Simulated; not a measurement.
# A computed series for AlAs: pressure series

The reference is AlAs in the wurtzite structure (space group P6_3mc, No. 186; a = 4.041 Å, c = 6.643 Å; a model cell, its experimental status unchecked).

Cell and atoms are relaxed at each pressure.

Levels (PAW, earlier PAW set): PBE (420 eV, scalar-relativistic without spin-orbit coupling); PBEsol (420 eV, no SOC).

The base cell above is that of PBE; each level relaxes its own structures.

```
case              band gap, PBE  band gap, PBEsol
----------------  -------------  ----------------
pressure −2 GPa         1.55 eV           1.62 eV
pressure −1 GPa         1.65 eV           1.63 eV
pressure 1.8 GPa        1.72 eV           1.65 eV
pressure 4.2 GPa        1.74 eV           1.63 eV
pressure 9 GPa          1.70 eV           1.59 eV
pressure 18 GPa         1.63 eV           1.52 eV
pressure 30 GPa         1.47 eV           1.29 eV
pressure 45 GPa         1.13 eV           0.94 eV
pressure 60 GPa         0.75 eV           0.52 eV
```

The two levels differ by at most about 0.22 eV. They disagree on the order of pressure 9 GPa and pressure −2 GPa and of 2 more pairs.

Load acts through the strain it causes; cell and atoms are relaxed under it. No phonon test of stability was made. No other phases were tried under pressure. This is not the structure that AlAs has at room temperature and ambient pressure.
